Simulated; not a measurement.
Start of a relaxation of zinc blende CdTe, (110) cell, strained to MgTe (held in plane at the lattice of MgTe):

```xyz
4
Lattice="4.6033 0.0000 0.0000 0.0000 6.5100 0.0000 0.0000 0.0000 4.7355" Properties=species:S:1:pos:R:3 pbc="T T T"
Cd     0.0000     0.0000     0.0000
Te     2.3016     1.6275     0.0000
Cd     2.3016     3.2550     2.3677
Te     0.0000     4.8825     2.3677
```

Method: PBE (plane waves to 420 eV, PAW). Spin–orbit coupling is left out. Its k-point mesh 7×5×7, Fermi–Dirac width 0.01 eV.

Held fixed: cell quantities a, b, angles; free forces relaxed under 0.01 eV/Å.

Problem. What does it relax into, and how much energy is released?

Solution. The energy falls by 0.006 eV, and the end has space group Imm2, which the start had and the run cannot lower.

```xyz
4
Lattice="4.6033 0.0000 0.0000 0.0000 6.5100 0.0000 0.0000 0.0000 4.7499" Properties=species:S:1:pos:R:3 pbc="T T T"
Cd     0.0000    -0.0203     0.0000
Te     2.3016     1.6478     0.0000
Cd     2.3016     3.2347     2.3750
Te     0.0000     4.9028     2.3750
```
